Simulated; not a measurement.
A structure of Ni-slab on NbN(111), Nb-ended-slab (a run towards one local minimum of the spacing) (the planes next to the gap being Nb below and Ni above; layers strained to one cell; started ferromagnetic) off equilibrium:

```xyz
56
Lattice="6.0702 0.0000 0.0000 -3.0351 5.2569 0.0000 0.0000 0.0000 34.2580" Properties=species:S:1:pos:R:3 pbc="T T T"
Nb    -0.0006     1.7631     9.0408
Nb    -1.5079     4.3758     9.0408
Nb     3.0351     1.7523     9.1380
Nb     1.5084     4.3749     9.0408
N      1.4354     0.8287    10.2747
N      0.0000     3.5046    10.2634
N      4.6348     0.8288    10.2747
N      3.0350     3.5995    10.2747
Nb     0.0000     0.0000    11.7927
Nb    -1.5555     2.6071    11.5352
Nb     3.0356     0.0436    11.5352
Nb     1.5550     2.6063    11.5352
N     -0.0051     1.8871    12.8660
N     -1.3983     4.3178    12.8660
N      3.0351     1.7523    12.9115
N      1.4034     4.3089    12.8660
Nb     1.4422     0.8425    14.1259
Nb     0.0000     3.5046    14.3348
Nb     4.6194     0.8277    14.1259
Nb     3.0436     3.5867    14.1259
N      0.0000     0.0000    15.5452
N     -1.6072     2.5709    15.4852
N      3.0301     0.1064    15.4852
N      1.6122     2.5796    15.4852
Nb    -0.0080     1.7816    16.7113
Nb    -1.4882     4.3731    16.7113
Nb     3.0351     1.7523    16.9368
Nb     1.4962     4.3592    16.7113
Ni     1.2915     0.3077    18.8641
Ni     0.9180     2.5494    18.8905
Ni     0.3683     4.7773    18.8905
Ni     3.0351     1.7523    19.3999
Ni     2.6558     3.9846    18.8641
Ni     5.1580     0.9646    18.8641
Ni    -1.2863     3.1872    18.8905
Ni    -2.1610     4.2404    20.9774
Ni     0.4433     1.2653    20.9774
Ni     0.0000     3.5046    21.0736
Ni     2.5807     0.4817    21.2792
Ni     2.1619     2.7811    21.2792
Ni     1.7177     5.0082    20.9774
Ni     4.3626     1.9940    21.2792
Ni     0.0000     0.0000    23.0184
Ni    -0.4336     2.2530    23.2617
Ni    -0.8672     4.5059    23.2617
Ni     1.7343     1.5020    23.3133
Ni     1.3008     3.7550    23.2617
Ni     3.9022     0.7510    23.3133
Ni     3.4687     3.0040    23.3133
Ni     1.3007     0.2503    25.3046
Ni     0.8672     2.5033    25.3784
Ni     0.4336     4.7563    25.3784
Ni     3.0351     1.7523    25.4351
Ni     2.6015     4.0053    25.3046
Ni     5.2030     1.0013    25.3046
Ni    -1.3007     3.2543    25.3784
```
Starting moments (μB, in the order of the record's atoms Nb Nb Nb Nb N N N N Nb Nb Nb Nb N N N N Nb Nb Nb Nb N N N N Nb Nb Nb Nb Ni Ni Ni Ni Ni Ni Ni Ni Ni Ni Ni Ni Ni Ni Ni Ni Ni Ni Ni Ni Ni Ni Ni Ni Ni Ni Ni Ni): 0.0 0.0 0.0 0.0 0.0 0.0 0.0 0.0 0.0 0.0 0.0 0.0 0.0 0.0 0.0 0.0 0.0 0.0 0.0 0.0 0.0 0.0 0.0 0.0 0.0 0.0 0.0 0.0 0.7 0.7 0.7 0.7 0.7 0.7 0.7 0.7 0.7 0.7 0.7 0.7 0.7 0.7 0.7 0.7 0.7 0.7 0.7 0.7 0.7 0.7 0.7 0.7 0.7 0.7 0.7 0.7.

The numbers are results of PBE+D3(BJ) (plane waves to 420 eV, PAW), not measurements. No spin–orbit coupling. Its k-point mesh 6×6×1, Fermi–Dirac width 0.05 eV. A dipole correction is on.

### Question
What forces act on the atoms (eV/Å, in the order given)?

### Answer
```
atom      Fx      Fy      Fz
----  ------  ------  ------
Nb1    0.002  -0.005   0.003
Nb2   -0.005   0.001   0.003
Nb3    0.000   0.000   0.000
Nb4    0.004   0.004   0.003
N5     0.002   0.000  -0.001
N6     0.000   0.000   0.002
N7    -0.001   0.002  -0.001
N8    -0.001  -0.002  -0.001
Nb9    0.000   0.000   0.014
Nb10  -0.001  -0.001   0.006
Nb11   0.000   0.002   0.006
Nb12   0.001  -0.001   0.006
N13    0.002   0.002   0.002
N14    0.000  -0.002   0.002
N15    0.000   0.000  -0.003
N16   -0.002   0.001   0.002
Nb17   0.003   0.005  -0.017
Nb18   0.000   0.000  -0.014
Nb19  -0.006   0.000  -0.017
Nb20   0.003  -0.005  -0.017
N21    0.000   0.000   0.015
N22    0.003  -0.005  -0.002
N23   -0.005   0.000  -0.002
N24    0.003   0.005  -0.002
Nb25   0.005   0.015   0.003
Nb26   0.010  -0.012   0.003
Nb27   0.000   0.000   0.004
Nb28  -0.015  -0.003   0.003
Ni29   0.008  -0.001   0.003
Ni30   0.018  -0.008   0.004
Ni31  -0.002   0.019   0.004
Ni32   0.000   0.000   0.004
Ni33  -0.005  -0.007   0.003
Ni34  -0.003   0.008   0.003
Ni35  -0.016  -0.011   0.004
Ni36  -0.008   0.001  -0.002
Ni37   0.004  -0.007  -0.002
Ni38   0.000   0.000  -0.001
Ni39  -0.001   0.004  -0.003
Ni40   0.004  -0.001  -0.003
Ni41   0.005   0.007  -0.002
Ni42  -0.003  -0.003  -0.003
Ni43   0.000   0.000  -0.002
Ni44   0.445   0.045  -0.002
Ni45  -0.183  -0.408  -0.002
Ni46  -0.257   0.022  -0.002
Ni47  -0.262   0.363  -0.002
Ni48   0.109  -0.233  -0.002
Ni49   0.147   0.211  -0.002
Ni50  -0.193  -0.079   0.002
Ni51  -0.037   0.011   0.000
Ni52   0.009  -0.038   0.000
Ni53   0.000   0.000   0.002
Ni54   0.028   0.207   0.002
Ni55   0.165  -0.128   0.002
Ni56   0.028   0.027   0.000
```
